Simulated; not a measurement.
## Zn(O,S): Zn8O7S

A 16-atom cell of Zn(O,S) started in the wurtzite structure, site fractions O 0.875, S 0.125, short-range order -0.14 in the first shell of the mixed sites (0 is random, a negative value favours unlike neighbours), space group Pm at the end.

The mixing enthalpy is taken against the end members in the wurtzite type (which need not be the stable form of ZnS), relaxed in the same cell and mesh.

All values below come from PBE (plane waves to 420 eV, PAW). No spin–orbit coupling; PBE gaps are too small against experiment. Its k-point mesh 3×4×4, Fermi–Dirac width 0.01 eV.

The volume per atom comes out as 13.12 Å³, the O–Zn bonds is 2.014 Å on average, from 1.975 to 2.046 (28) and the S–Zn bonds is 2.291 Å on average, from 2.272 to 2.327 (4). The mixing enthalpy per site of the mixed sublattice is 68 meV and the departure of the mean lattice parameter from Vegard's line is under 0.15 %, inside the noise of the relaxations. The PBE gap over the mesh and listed points off it is 0.79 eV.

```
CELL_PARAMETERS angstrom
      6.70284     0.00000     0.00000
      0.00000     5.79277    -0.00647
      0.00000    -0.00602     5.40719
ATOMIC_POSITIONS crystal
  Zn 0.00000 0.34487 0.00737
  Zn 0.50000 0.28754 0.00617
  Zn 0.22401 0.85020 0.00908
  Zn 0.77599 0.85020 0.00908
  Zn 0.24715 0.16818 0.50564
  Zn 0.75285 0.16818 0.50564
  Zn 0.50000 0.66512 0.44044
  Zn 0.00000 0.66668 0.50542
  O  0.00000 0.33673 0.38234
  O  0.50000 0.31699 0.37611
  O  0.24119 0.83924 0.37737
  O  0.75881 0.83924 0.37737
  O  0.23831 0.16912 0.87923
  O  0.76169 0.16912 0.87923
  S  0.50000 0.66251 0.87074
  O  0.00000 0.66606 0.87678
```
